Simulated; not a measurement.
# Short convergence ladders for TaBe2 (Fd-3m, 6 atoms in the cell)

```
TaBe2
1.0
    0.00000     3.24610     3.24610
    3.24610     0.00000     3.24610
    3.24610     3.24610     0.00000
Ta Be
2 4
Direct
  0.75000   0.75000   0.75000
  0.50000   0.50000   0.50000
  0.12500   0.62500   0.12500
  0.12500   0.12500   0.12500
  0.62500   0.12500   0.12500
  0.12500   0.12500   0.62500
```

Base method: LDA (PW92), default PAW files made with PBE (plane waves).

Base settings: basis.ecutwfc = 30.9 Ry; kpoints.mp_grid.grid = 9 9 9; hamiltonian.xc = lda; hamiltonian.pseudopotentials = {kind: paw} (the program's default PAW files); scf.occupations.method = fermi_dirac; scf.occupations.width = 0.0073 Ry.

Core times come from one kind of shared machine, to one figure; runs under 30 s give none.

**Zone-centre phonons against the cutoff**

In this ladder: phonons.method = dfpt.

The mesh stays at the base's, so the ladder's end is converged at best in this setting alone.

Frequencies are those of the unrelaxed cell, without the LO-TO term of polar crystals.

Only quantities that move along the ladder and can be compared are tabulated.

| basis.ecutwfc | highest zone-centre frequency (cm⁻¹) | lowest optical frequency (cm⁻¹) | core time / last (rough) |
|---|---|---|---|
| 15.4 Ry | 595.0 | 153.0 | 0.2 |
| 18.4 Ry | 611.0 | 161.1 | 0.2 |
| 21.7 Ry | 615.9 | 160.5 | 0.3 |
| 26.1 Ry | 612.2 | 159.9 | 0.4 |
| 30.9 Ry | 611.8 | 159.9 | 0.6 |
| 37.1 Ry | 611.8 | 159.9 | 0.6 |
| 46.3 Ry | 611.7 | 159.9 | 1 |

Coarsest basis.ecutwfc that holds the lowest optical frequency within 5 cm⁻¹ of the last step, with all finer ones: 18.4 Ry, at about 0.2 of the last step's time; the step before is off by 6.9 cm⁻¹.

Coarsest basis.ecutwfc that holds the highest zone-centre frequency within 2 cm⁻¹ of the last step, with all finer ones: 26.1 Ry, at about 0.4 of the last step's time; the step before is off by 4.2 cm⁻¹.

**Zone-centre phonons against the mesh**

In this ladder: phonons.method = dfpt.

Frequencies are those of the unrelaxed cell, without the LO-TO term of polar crystals.

Only quantities that move along the ladder and can be compared are tabulated.

| kpoints.mp_grid.grid | highest zone-centre frequency (cm⁻¹) | lowest optical frequency (cm⁻¹) | core time / last (rough) |
|---|---|---|---|
| 3 3 3 | 621.0 | 156.8 | – |
| 4 4 4 | 597.5 | 143.1 | – |
| 5 5 5 | 615.4 | 165.7 | – |
| 6 6 6 | 611.9 | 154.0 | – |
| 7 7 7 | 610.5 | 161.8 | 0.05 |
| 8 8 8 | 611.1 | 157.6 | 0.07 |
| 10 10 10 | 611.1 | 158.5 | 0.1 |
| 13 13 13 | 611.3 | 158.9 | 0.4 |
| 16 16 16 | 611.3 | 159.0 | 1 |

Coarsest kpoints.mp_grid.grid that holds the lowest optical frequency within 2 cm⁻¹ of the last step, with all finer ones: 8 8 8, at about 0.07 of the last step's time; the step before is off by 2.8 cm⁻¹.

Coarsest kpoints.mp_grid.grid that holds the highest zone-centre frequency within 1 cm⁻¹ of the last step, with all finer ones: 6 6 6; the step before is off by 4.1 cm⁻¹.

**The force threshold of a relaxation**

On TaBe₂ (R3m, 6 atoms in the cell): one atom moved by 0.15 angstrom.

In this ladder: relax = atoms.

The mesh stays at the base's, so the ladder's end is converged at best in this setting alone.

Only quantities that move along the ladder and can be compared are tabulated.

```csv
relax.f_tol,free energy less the last step's (meV/atom),largest force left (eV/Å),relaxation steps,core time / last (rough)
0.2 eV/Å,0.08,0.0702,3,0.6
0.1 eV/Å,0.08,0.0702,4,0.7
0.05 eV/Å,0.08,0.0702,4,0.7
0.03 eV/Å,0.00,0.0013,4,0.7
0.02 eV/Å,0.00,0.0012,4,0.7
0.01 eV/Å,0.00,0.0011,5,0.8
0.005 eV/Å,0.00,0.0011,5,0.8
0.002 eV/Å,0.00,0.0011,5,0.9
0.001 eV/Å,0.00,0.0010,5,1
```

The run at 0.05 eV/Å stopped with a largest force of 0.0702 eV/Å, so the threshold is no strict bound on the force listed here.

Coarsest relax.f_tol that holds the largest force left within 0.01 eV/Å of the last step, with all finer ones: 0.03 eV/Å; the step before is off by 0.069 eV/Å.

Coarsest relax.f_tol that holds the free energy within 0.05 meV/atom of the last step, with all finer ones: 0.03 eV/Å; the step before is off by 0.08 meV/atom.

On the base run: the starting cell comes from a database of computed structures (which also holds hypothetical and non-ambient phases and stackings), without a prior relaxation at this level. Its lattice was rescaled by up to half a per cent. Spin polarisation is off. In the base run, with a pressure of about -6 GPa the cell is away from its equilibrium volume at this level.

Left out of this page: 1 run of the series stopped by limits of time or memory.

Keys are those of the program.
